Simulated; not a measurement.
Start of a relaxation of MgI2 monolayer (MgI2 octahedral (1T)):

```xyz
3
Lattice="4.1700 0.0000 0.0000 -2.0850 3.6113 0.0000 0.0000 0.0000 21.4000" Properties=species:S:1:pos:R:3 pbc="T T T"
I      2.0850     1.2038     9.0000
Mg     0.0000     0.0000    10.7000
I      0.0000     2.4076    12.4000
```

Method: PBE+D3(BJ) (plane waves to 420 eV, PAW). Scalar-relativistic, without spin–orbit coupling. Its k-point mesh 9×9×1, Fermi–Dirac width 0.01 eV.

Held fixed: cell quantities c, alpha, beta; free forces relaxed under 0.01 eV/Å.

Task: What does it relax into, and how much energy is released?

Result: The energy falls by 0.008 eV, and the end has space group P-3m1, which the start had and the run cannot lower.

```xyz
3
Lattice="4.1333 0.0000 0.0000 -2.0667 3.5795 0.0000 0.0000 0.0000 21.4000" Properties=species:S:1:pos:R:3 pbc="T T T"
I      2.0667     1.1932     9.0178
Mg     0.0000     0.0000    10.7000
I      0.0000     2.3864    12.3822
```
